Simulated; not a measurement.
Starting structure for a constructed model of the (100) surface of rock-salt TiN, a layer of Ru, one atom over each N (bottom of the slab: a bare face, its two planes held).

```xyz
13
Lattice="3.0030 0.0000 0.0000 0.0000 3.0030 0.0000 0.0000 0.0000 29.0000" Properties=species:S:1:pos:R:3 pbc="T T T"
N      0.0000     0.0000     8.0078
Ti     1.5015     1.5015     8.0078
N      1.5015     1.5015    10.1313
Ti     0.0000     0.0000    10.1313
N      0.0000     0.0000    12.2547
Ti     1.5015     1.5015    12.2547
N      1.5015     1.5015    14.3782
Ti     0.0000     0.0000    14.3782
N      0.0000     0.0000    16.5016
Ti     1.5015     1.5015    16.5016
N      1.5015     1.5015    18.6251
Ti     0.0000     0.0000    18.6251
Ru     1.5015     1.5015    20.9922
```

These are PBE (plane waves to 420 eV, PAW) values and carry that method's errors.

Slab: 13 atoms, 13.0 Å thick at the start with caps and adatoms (thin: gaps and levels are the slab's own); k 12x12x1, smearing 0.1 eV, dipole-corrected; 4 atoms held, the rest relaxed; start symmetry kept, larger cells not searched; no spin, no spin-orbit, no U. Held atoms (counted from 1): 1, 2, 3, 4.

Q: Which atoms move most when this structure relaxes, how far, and what energy is gained?

A: the energy falls by 1.08 eV. In PBE it is, or lies within 0.01 eV a 1x1 cell of, the lowest of the 2 structures of its composition computed so far; subsurface sites and larger cells were not tried. Moves over a fifth of the largest (Å, atoms counted from 1):

| atom | Δx | Δy | Δz |
|---|---|---|---|
| Ru13 | 0.00 | 0.00 | -0.50 |

Path of the relaxation:

```json
[
 {"step": "1", "E − E_final (eV)": "1.079", "largest force component (eV/Å)": "2.597"},
 {"step": "2", "E − E_final (eV)": "0.428", "largest force component (eV/Å)": "2.522"},
 {"step": "3", "E − E_final (eV)": "0.086", "largest force component (eV/Å)": "1.525"},
 {"step": "4", "E − E_final (eV)": "0.007", "largest force component (eV/Å)": "0.252"},
 {"step": "5", "E − E_final (eV)": "0.001", "largest force component (eV/Å)": "0.105"},
 {"step": "6", "E − E_final (eV)": "0.000", "largest force component (eV/Å)": "0.023"},
 {"step": "7", "E − E_final (eV)": "0.000", "largest force component (eV/Å)": "0.002"}
]
```
